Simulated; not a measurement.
A junction of GaAs and ZnSe (zinc blende or diamond type) with the (110) plane, the lattice of Ge, an extra in-plane strain of -3 %, plain interfaces has a valence offset of -1.01 eV and a conduction offset of +0.09 eV (ZnSe less GaAs; cell of 7/7 layers).

Plane-wave PAW runs of the program at 420 eV without spin–orbit coupling: superlattices relaxed at PBE give the line-up of the potential, and HSE06 the edges of the strained bulks, on coarser meshes and at the points of PBE's edges. Conduction edges are the lowest valleys, and lattices are PBE's, which mostly lie over measured ones. Materials are held in the type named, stable or not, and perovskites are cubic and untilted by symmetry.

The pair is picked from cases where an offset moves by 0.05 eV or more; larger jumps than 0.2 eV per 1 % of strain, or 0.6 eV, are left out as doubtful line-ups.

Q: How do they change on going to an extra in-plane strain of 0 %, all else kept?

A: The valence offset stays within 0.05 eV, at -0.97 eV, and the conduction offset moves by +0.18 eV to +0.27 eV.
